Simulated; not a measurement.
We consider ZrO₂ (Pca2₁, No. 29), described by r²SCAN+rVV10 (PAW).

Run with plane-wave cutoff 560 eV, 6×8×8 k mesh (along the axes of the cell as run), Fermi–Dirac smearing 0.01 eV, scalar-relativistic PAW data made under PBE.

Computed at the level's own relaxed cell.

Question: Give the computed band gap, smallest direct gap on the k points sampled and Γ–Γ gap.

Answer: 
- band gap: 4.41 eV
- smallest direct gap on the k points sampled: 4.51 eV
- Γ–Γ gap: 4.94 eV

Spin–orbit coupling is not included.

Computed values are for the static lattice.

It cost very roughly 2.2 core-minutes of CPU time.

The program is an electronic-structure code.
